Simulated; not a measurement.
Given:

A slab with vacuum along the third vector:

```yaml
crystal:
  lattice:
    - [6.69935, 0.00000, 0.00000]
    - [-2.23312, 8.35556, 0.00000]
    - [0.00000, 0.00000, 27.00000]
  atoms:
    - { symbol: Si, position: [0.52437, 0.75583, 0.30058] }
    - { symbol: Si, position: [0.19821, 0.58227, 0.32021] }
    - { symbol: Si, position: [0.82347, 0.59996, 0.32416] }
    - { symbol: Si, position: [0.61215, 0.34808, 0.34459] }
    - { symbol: Si, position: [0.25838, 0.33998, 0.35025] }
    - { symbol: Si, position: [0.02692, 0.08347, 0.33960] }
    - { symbol: Si, position: [0.72689, 0.13414, 0.37672] }
    - { symbol: Si, position: [0.46563, 0.88721, 0.37678] }
    - { symbol: Si, position: [0.14213, 0.93329, 0.40271] }
    - { symbol: Si, position: [0.89140, 0.68381, 0.40802] }
    - { symbol: Si, position: [0.56912, 0.71695, 0.43461] }
    - { symbol: Si, position: [0.32155, 0.46555, 0.43173] }
    - { symbol: Si, position: [0.99850, 0.49953, 0.45937] }
    - { symbol: Si, position: [0.75025, 0.24892, 0.45829] }
    - { symbol: Si, position: [0.42875, 0.28390, 0.48461] }
    - { symbol: Si, position: [0.17781, 0.03420, 0.48554] }
    - { symbol: Si, position: [0.85790, 0.07294, 0.51446] }
    - { symbol: Si, position: [0.60696, 0.82324, 0.51539] }
    - { symbol: Si, position: [0.28546, 0.85822, 0.54171] }
    - { symbol: Si, position: [0.03722, 0.60762, 0.54063] }
    - { symbol: Si, position: [0.71416, 0.64159, 0.56827] }
    - { symbol: Si, position: [0.46660, 0.39019, 0.56539] }
    - { symbol: Si, position: [0.14431, 0.42333, 0.59198] }
    - { symbol: Si, position: [0.89358, 0.17385, 0.59729] }
    - { symbol: Si, position: [0.57008, 0.21993, 0.62322] }
    - { symbol: Si, position: [0.30882, 0.97301, 0.62328] }
    - { symbol: Si, position: [0.00880, 0.02367, 0.66040] }
    - { symbol: Si, position: [0.77734, 0.76717, 0.64974] }
    - { symbol: Si, position: [0.42357, 0.75906, 0.65541] }
    - { symbol: Si, position: [0.21224, 0.50718, 0.67584] }
    - { symbol: Si, position: [0.83750, 0.52488, 0.67979] }
    - { symbol: Si, position: [0.51135, 0.35131, 0.69942] }
```

Set-up: 32 atoms, 11.0 Å thick at the start; mesh 4x3x1; 0.025 eV smearing; dipole correction on; single point; on the structure that PBE left under its start's symmetry; no spin (no spin-polarised run to compare, though such a face may carry moments), no spin-orbit, no U. Its gap by band count is narrow, 0.15 eV on this mesh, and the smearing reaches across it.

Give the surface energy (mean of both faces) at the level r2SCAN, at the PBE geometry.

1.74 J/m²

Predict the ionisation potential (bulk valence edge below the top vacuum level) from r2SCAN, at the PBE geometry.

4.81 eV
